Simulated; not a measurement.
**A self-consistent single point of TiAu (Pmma, 4 atoms in the cell) with the unnamed code**

Level of theory: PBEsol, PAW files made with PBE (plane waves; the unnamed code).

Input:

Unnamed-code input:
```yaml
# TiAu
crystal:
  lattice:
    - [4.541690, 0.000000, 0.000000]
    - [0.000000, 2.908202, 0.000000]
    - [0.000000, 0.000000, 4.868845]
  atoms:
    - { symbol: Ti, position: [0.250000, 0.000000, 0.820190], spin: 1.0 }
    - { symbol: Ti, position: [0.750000, 0.000000, 0.179810], spin: 1.0 }
    - { symbol: Au, position: [0.250000, 0.500000, 0.324110] }
    - { symbol: Au, position: [0.750000, 0.500000, 0.675890] }
kpoints:
  mp_grid: { grid: [5, 7, 4] }
hamiltonian:
  xc: pbesol
  pseudopotentials: { paw: { folder: ./paw }, kind: paw }
magnetization:
  spin_polarized: true
scf:
  occupations: { method: fermi_dirac, width: 0.05 eV }
output:
  forces: true
  eigenvalues: true
  stress: true
```

Output (repeated stretches shortened):

```
WARN basis.ecutwfc = 420 eV, the default
WARN dft: RAYON_NUM_THREADS=1 ignored (pool sized by the plan → 1); use --threads N
Pseudopotentials: kind: paw
Pseudopotential: Ti, paw, valence charge 12
Pseudopotential: Au, paw, valence charge 19
Crystal: 4 atoms, lattice volume = 64.308 Å³
Basis set: ecut = 420 eV, 1251 PW (Γ), exchange–correlation on 64×40×72 points (8 copies of the dense FFT grid, shifted against one another)
Bands: 39, of which v1, the nominal top of the filled ones, is band 31 counted from 1 (30 counted from 0)
Symmetry: 8 space group operations
Space group: Pmma (ITA 51), of the structure as read, at distance tolerance 4.0e-5 Å
Magnetic group: BNS 51.289 (UNI 387), of the structure as read, at distance tolerance 4.0e-5 Å
k-points: 36 of 140
PAW frozen core: Ti, regenerated for the run's functional, and the local potential with it
PAW frozen core: Au, regenerated for the run's functional, and the local potential with it
Initial density: superposition of atomic densities (chi_scale 0.1, normalization cell, long waves kept (reshape's long-wave potential 0.01 eV rms))
Starting moments: Σ|m| = 2 μB on 2 of 4 sites
Initial wavefunctions: pseudopotential atomic-orbital guess
Eigensolver: davidson
Functional: x = pbesol(κ = 0.804, μ = 0.12345679012345678), c = pbesol(β = 0.046)
SCF iter   1: F=—  HF=-30977.228100 eV  |F-HF|=—  |Δ(HF+E_count)|=         —  Δρ=1.61e-1 (↑1.35e-1 ↓1.61e-1)  dr2=1.05e2  dr2_m=5.74e-1  M=0.359 μB ∫|m|=0.536 μB  β_m=0.30  ethr=3.10e-3  ⟨swp⟩=4.3  Hψ=8545  notcnv=0
Mixer restart at iter 1: flushing history
all-band conjugate gradients solve this SCF's bands
preconditioner: auto → Kerker (q_TF=auto, 2.712 Å⁻¹)
spin=Collinear: Kerker preconditioning applied to the charge; magnetization (m = ρ↑ − ρ↓) channel mixes plain (no charge-response kernel on spin).
SCF iter   2: F=—  HF=-30970.664173 eV  |F-HF|=—  |Δ(HF+E_count)|=    6.56e0  Δρ=7.17e-2 (↑5.94e-2 ↓7.17e-2)  dr2=2.35e1  dr2_m=2.39e-1  M=0.532 μB ∫|m|=0.619 μB  β_m=0.41  ethr=3.10e-3  ⟨swp⟩=3.1  Hψ=6292  notcnv=0  defer=72
SCF iter   3: F=—  HF=-30967.252793 eV  |F-HF|=—  |Δ(HF+E_count)|=    3.41e0  Δρ=2.14e-2 (↑2.14e-2 ↓1.82e-2)  dr2=1.40e0  dr2_m=2.98e-2  M=0.750 μB ∫|m|=0.766 μB  β_m=0.67  ethr=3.10e-3  ⟨swp⟩=2.9  Hψ=5361  notcnv=0  defer=78
SCF iter   4: F=—  HF=-30967.181105 eV  |F-HF|=—  |Δ(HF+E_count)|=   7.17e-2  Δρ=9.91e-3 (↑6.23e-3 ↓9.91e-3)  dr2=1.77e-1  dr2_m=6.75e-3  M=0.957 μB ∫|m|=0.974 μB  β_m=0.65  ethr=2.25e-3  ⟨swp⟩=3.2  Hψ=6128  notcnv=0  defer=77
SCF iter   5: F=—  HF=-30967.218302 eV  |F-HF|=—  |Δ(HF+E_count)|=   3.72e-2  Δρ=6.10e-3 (↑3.18e-3 ↓6.10e-3)  dr2=4.50e-2  dr2_m=6.84e-3  M=1.050 μB ∫|m|=1.068 μB  β_m=0.83  ethr=2.86e-4  ⟨swp⟩=2.3  Hψ=3811  notcnv=0  defer=77
SCF iter   6: F=—  HF=-30967.216383 eV  |F-HF|=—  |Δ(HF+E_count)|=   1.92e-3  Δρ=2.39e-3 (↑2.39e-3 ↓1.74e-3)  dr2=1.46e-2  dr2_m=2.39e-4  M=1.186 μB ∫|m|=1.211 μB  β_m=0.91  ethr=7.26e-5  ⟨swp⟩=2.3  Hψ=4920  notcnv=0  defer=74
SCF iter   7: F=—  HF=-30967.217165 eV  |F-HF|=—  |Δ(HF+E_count)|=   7.82e-4  Δρ=8.46e-4 (↑8.46e-4 ↓6.55e-4)  dr2=2.12e-3  dr2_m=2.76e-5  M=1.210 μB ∫|m|=1.236 μB  β_m=0.96  ethr=2.36e-5  ⟨swp⟩=2.0  Hψ=3611  notcnv=0  defer=73
SCF iter   8: F=—  HF=-30967.217020 eV  |F-HF|=—  |Δ(HF+E_count)|=   1.44e-4  Δρ=1.52e-4 (↑1.52e-4 ↓1.30e-4)  dr2=4.66e-5  dr2_m=2.96e-6  M=1.220 μB ∫|m|=1.246 μB  β_m=0.98  ethr=3.41e-6  ⟨swp⟩=2.2  Hψ=3746  notcnv=0  defer=73
SCF iter   9: F=—  HF=-30967.217017 eV  |F-HF|=—  |Δ(HF+E_count)|=   3.19e-6  Δρ=4.51e-5 (↑4.51e-5 ↓3.42e-5)  dr2=1.66e-6  dr2_m=5.19e-7  M=1.222 μB ∫|m|=1.248 μB  β_m=0.99  ethr=7.52e-8  ⟨swp⟩=2.1  Hψ=3951  notcnv=0  defer=72
SCF iter  10: F=—  HF=-30967.217017 eV  |F-HF|=—  |Δ(HF+E_count)|=   2.34e-7  Δρ=1.19e-5 (↑1.09e-5 ↓1.19e-5)  dr2=2.91e-7  dr2_m=2.77e-8  M=1.223 μB ∫|m|=1.249 μB  β_m=0.99  ethr=2.68e-9  ⟨swp⟩=2.0  Hψ=4451  notcnv=0  defer=72
SCF iter  11: F=—  HF=-30967.217017 eV  |F-HF|=—  |Δ(HF+E_count)|=   3.40e-8  Δρ=3.75e-6 (↑3.75e-6 ↓3.55e-6)  dr2=3.52e-8  dr2_m=7.34e-10  M=1.224 μB ∫|m|=1.250 μB  β_m=0.91  ethr=4.69e-10  ⟨swp⟩=2.3  Hψ=4323  notcnv=0  defer=72
SCF iter  12: F=-30967.217017 eV  HF=-30967.217017 eV  |F-HF|=1.22e-9  |Δ(HF+E_count)|=   6.57e-9  Δρ=1.11e-6 (↑7.31e-7 ↓1.11e-6)  dr2=2.13e-9  dr2_m=1.94e-10  M=1.224 μB ∫|m|=1.250 μB  ethr=5.68e-11  ⟨swp⟩=6.8  Hψ=9254  notcnv=0
SCF 1 converged in 12 iterations: F = -30967.217017 eV  dr2 = 2.13e-9
SCF converged after 12 iterations
Magnetization: 1.2238 μB (31.6119 up, 30.3881 down)
Absolute magnetization: 1.2507 μB (∫|ρ↑−ρ↓|, with the PAW one-centre terms)
Spin contamination: 0.0210 ħ² per cell (⟨S²⟩ above its minimum at these occupations)
Per-site moments (μB) at R_I (Å): [(0.48995607340348707, 1.14944421605491), (0.489956073403487, 1.14944421605491), (0.013632949636848255, 1.14944421605491), (0.013632949636848255, 1.14944421605491)]
Free energy (F): -30967.217017 eV
Harris-Foulkes:  -30967.217017 eV  (|F-HF|=1.22e-9)
Internal energy: -30967.187345 eV  (E = F + TS)
E sigma→0 (E₀):  -30967.202181 eV
Entropy (-TS):   -0.029672 eV (-7.418 meV/atom)
Fermi energy:    18.526474 eV
--- Per-component energies (eV) ---
  E_band       = -727.363096
  E_kinetic    = 1716.813317
  E_local      = -5223.931965  (includes V_loc(G=0)·N_el)
  E_nonlocal   = 320.708618
  E_hartree    = 2206.074375
  E_xc         = -662.276970
  E_vxc        = -816.877827  (∫ρ·V_xc dr)
  E_paw        = -21210.545463  (= ΣΔE_a)
  E_vpaw       = -1136.227491  (= ΣTr[D̂ρ^β])
  E_aug_tail   = 0.003046  (compensation charges beyond the density's cutoff)
  E_ewald      = -8114.930126
  E_core_change = 0.897823  (= ΣΔE_core)
  E_smearing   = -0.029672  (= −TS)
  E_closure    = -0.000000  (closes the sum)
  Σ components = -30967.217017   (vs F -30967.217017, Δ=0.00e0)
--- Forces (eV/Å), atoms counted from 1 ---
  atom   1  Ti     0.00000000     0.00000000    -0.17738153
  atom   2  Ti     0.00000000     0.00000000     0.17738153
  atom   3  Au     0.00000000     0.00000000    -0.11088714
  atom   4  Au     0.00000000     0.00000000     0.11088714
  max |Σ_I F_I| component: 1.39e-17 eV/Å
--- Stress (GPa, compression-positive) ---
        2.427494       0.000000       0.000000
        0.000000       1.650588       0.000000
        0.000000       0.000000       2.412492
  P = ⅓ Tr σ = 2.1635 GPa (21.635 kbar)
  The stress holds the Pulay correction. Without it, at fixed plane waves, as pw.x and ABINIT print it: P = 2.1193 GPa
--- Band table (eV; the first three rows and the last of 72) ---
  k-point 0 ↑: bands = ["-88.0573", "-88.0523", "-39.3929", "-39.3584", "-39.3159", "-39.3094", "-39.2408", "-39.2296", "-38.5363", "-38.4840", "-15.0446", "-14.9805", "-14.8406", "-14.7925", "-14.6775", "-14.6395", "9.3170", "11.6251", "11.7315", [...]
  k-point 1 ↑: bands = ["-88.0573", "-88.0523", "-39.3925", "-39.3588", "-39.3220", "-39.3097", "-39.2408", "-39.2297", "-38.5294", "-38.4835", "-15.0424", "-14.9782", "-14.8514", "-14.7950", "-14.6778", "-14.6399", "9.7477", "11.6427", "11.8786", [...]
  k-point 2 ↑: bands = ["-88.0573", "-88.0523", "-39.3921", "-39.3588", "-39.3285", "-39.3101", "-39.2407", "-39.2298", "-38.5221", "-38.4835", "-15.0401", "-14.9751", "-14.8629", "-14.7976", "-14.6782", "-14.6404", "10.4469", "11.4278", "12.0316", [...]
  k-point 35 ↓: bands = ["-88.0404", "-88.0389", "-39.3616", "-39.3518", "-39.3255", "-39.3214", "-39.2856", "-39.2826", "-38.0316", "-38.0171", "-14.5996", "-14.5836", "-14.5191", "-14.5183", "-14.3096", "-14.2736", "11.6995", "11.8239", "12.0040", [...]
```

The run converged in 12 iterations.

The starting cell comes from a database of computed structures (which also holds hypothetical and non-ambient phases and stackings), without a prior relaxation at this level. Its lattice was rescaled by a random factor within 2.5 % of one. Spin-orbit coupling is off. The magnetic order is the one reached from the typed start; others were not searched systematically. The unnamed code's pressure includes its estimate of the finite-basis (Pulay) stress.
